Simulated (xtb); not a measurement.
xtb 6.7.1, GFN1-xTB: Al(H)2(F)(MeCN) (CC#N.[F][AlH2]), 10 atoms. The geometry is a generated start, not checked to be a minimum at this level.

| Quantity | Result |
|---|---|
| method | GFN1-xTB |
| --acc | 1 (default) |
| --etemp (K) | 300 (default) |
| detailed input (--input) | none: ANC optimiser, Lindh (1995) Hessian, microcycle=20, maxdispl=1.0, hlow=0.01 (default) |
| basis functions | 36 |
| valence electrons | 28 |

```xyz
10

Al    -1.3136     0.3047    -1.9668
H     -1.3150    -1.1334    -2.5283
H     -2.5915     0.8867    -1.3198
F     -0.2988     1.3954    -2.6995
C      1.1835    -0.3016     1.8189
C      0.4121    -0.1210     0.6379
N     -0.2214     0.0112    -0.3065
H      1.1471     0.6078     2.4189
H      2.2185    -0.5161     1.5493
H      0.7791    -1.1336     2.3960
```

The structure is relaxed from this start with --opt LEVEL for the levels crude, sloppy, loose, lax, normal, tight, vtight, extreme, once each. Up to the end of the extreme run atoms move by at most 0.35 Å along an axis.

Task: What is the loosest level that ends within 1 meV of the extreme run, and how many cycles does it take?

Result: lax: 13 cycles against 31, ending 0.49 meV above.

```tsv
level	cycles	energy above the extreme run (meV)	gradient norm (eV/Å)
crude	3	14	0.36
sloppy	4	12	0.22
loose	6	8.7	0.11
lax	13	0.49	0.083
normal	16	0.040	0.019
tight	17	0.026	0.013
vtight	21	0.014	0.0049
extreme	31	—	0.0025
```
